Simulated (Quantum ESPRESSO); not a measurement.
Sensitivity of a calculation on FeS (P4/nmm, 4 atoms in the cell) to its settings

```
CELL_PARAMETERS angstrom
      3.58893     0.00000     0.00000
      0.00000     3.58893     0.00000
      0.00000     0.00000     4.90594
ATOMIC_POSITIONS crystal
  Fe 0.00000 0.00000 0.00000
  Fe 0.50000 0.50000 0.00000
  S  0.50000 0.00000 0.25230
  S  0.00000 0.50000 0.74770
```
Moments meant for the start (each program seeds them in its own way; μB, in the order of the atoms Fe Fe S S): 4.0 4.0 0.0 0.0.

Base run A: LDA (PW92), PseudoDojo standard norm-conserving (LDA) pseudopotentials in Quantum ESPRESSO 7.5, self-consistent single point.

Its settings: ecutwfc = 90 Ry; occupations = smearing; smearing = cold; degauss = 0.019992 Ry; nspin = 2; potentials = {Fe: Fe.upf, S: S.upf}; K_POINTS = automatic 5 5 4 0 0 0; conv_thr = 1e-09 Ry; mixing_beta = 0.3.

The starting cell comes from a database of published, mostly measured structures (it also holds non-ambient and calculated ones), without a prior relaxation at this level. Its lattice was rescaled by a random factor within 2.5 % of one. The starting moments vanished: the run ended non-magnetic, which need not be the lowest state. In the base run, with a pressure of about -10 GPa the cell is away from its equilibrium volume at this level. In the base run, forces exceed 1 eV/Å. Without a gap this mesh is coarse (it stands for a supercell whose shortest vector is 18 Å).

ΔF is the free energy per atom less that of run A. A dash stands where there is no value to compare (another energy zero or no entropy term, no result, no spin, no clean gap, or a mesh too coarse for one); for run F, which keeps A's potentials under new labels, ΔF is merely not given. Absolute energies have different zeros for different potentials, functionals, Hubbard and dispersion terms and are not compared across them.

Run A gave: pressure (GPa) -10.39; largest force (eV/Å) 1.279; size of the net moment (μB/atom) 0.00; ending converged.

Runs:
- B: ecutwfc: 90 Ry → 135 Ry
- C: conv_thr: 1e-09 Ry → 0.0073 Ry
- D: HUBBARD: default → atomic; U Fe-3d 3 eV [LDA (PW92)+U]
- E: ecutrho: default → 720 Ry
- F: opposed starting moments (4 -4 0 0 μB); pseudopotentials: {Fe: Fe.upf, S: S.upf} → {Fe1: Fe.upf, Fe2: Fe.upf, S: S.upf}
- G: degauss: 0.019992 Ry → 0.002205 Ry
- H: input_dft: default → pw91; potentials: PseudoDojo standard norm-conserving (PBE) [PW91]
- I: tot_magnetization: default → 8
- J: diagonalization: default → rmm-davidson
- K: conv_thr: 1e-09 Ry → 1e-13 Ry

Q: What does run H change against A?

A: The pressure goes from -10.39 to -0.83 GPa and the largest force goes from 1.279 to 0.554 eV/Å.

Q: What does run G change against A?

A: The free energy drops by 6.5 meV/atom, the pressure moves little (-10.39 to -10.29 GPa) and the largest force hardly changes (1.279 to 1.269 eV/Å). A small net moment appears (0.00 to 0.03 μB/atom), and with so narrow a smearing the coarse mesh matters more, so the energy drop isn't the effect of smearing alone.

Q: What does run I change against A?

A: The free energy goes up by 816 meV/atom, the pressure goes from -10.39 to 24.07 GPa, the largest force goes from 1.279 to 2.999 eV/Å and the size of the net moment goes from 0.00 to 2.00 μB/atom.

```json
[
 {"run": "A", "ΔF (meV/atom)": "0.00", "pressure (GPa)": "-10.39", "largest force (eV/Å)": "1.279", "size of the net moment (μB/atom)": "0.00", "ending": "converged"},
 {"run": "B", "ΔF (meV/atom)": "-0.48", "pressure (GPa)": "-10.34", "largest force (eV/Å)": "1.279", "size of the net moment (μB/atom)": "0.00", "ending": "converged"},
 {"run": "C", "ΔF (meV/atom)": "20.8", "pressure (GPa)": "6.94", "largest force (eV/Å)": "1.042", "size of the net moment (μB/atom)": "0.11", "ending": "converged"},
 {"run": "D", "ΔF (meV/atom)": "–", "pressure (GPa)": "–", "largest force (eV/Å)": "–", "size of the net moment (μB/atom)": "–", "ending": "not converged"},
 {"run": "E", "ΔF (meV/atom)": "0.00", "pressure (GPa)": "-10.39", "largest force (eV/Å)": "1.279", "size of the net moment (μB/atom)": "0.00", "ending": "converged"},
 {"run": "F", "ΔF (meV/atom)": "–", "pressure (GPa)": "-10.39", "largest force (eV/Å)": "1.279", "size of the net moment (μB/atom)": "0.00", "ending": "converged"},
 {"run": "G", "ΔF (meV/atom)": "-6.5", "pressure (GPa)": "-10.29", "largest force (eV/Å)": "1.269", "size of the net moment (μB/atom)": "0.03", "ending": "converged"},
 {"run": "H", "ΔF (meV/atom)": "–", "pressure (GPa)": "-0.83", "largest force (eV/Å)": "0.554", "size of the net moment (μB/atom)": "0.00", "ending": "converged"},
 {"run": "I", "ΔF (meV/atom)": "815.8", "pressure (GPa)": "24.07", "largest force (eV/Å)": "2.999", "size of the net moment (μB/atom)": "2.00", "ending": "converged"},
 {"run": "J", "ΔF (meV/atom)": "0.00", "pressure (GPa)": "-10.39", "largest force (eV/Å)": "1.278", "size of the net moment (μB/atom)": "0.00", "ending": "converged"},
 {"run": "K", "ΔF (meV/atom)": "0.00", "pressure (GPa)": "-10.39", "largest force (eV/Å)": "1.279", "size of the net moment (μB/atom)": "0.00", "ending": "converged"}
]
```
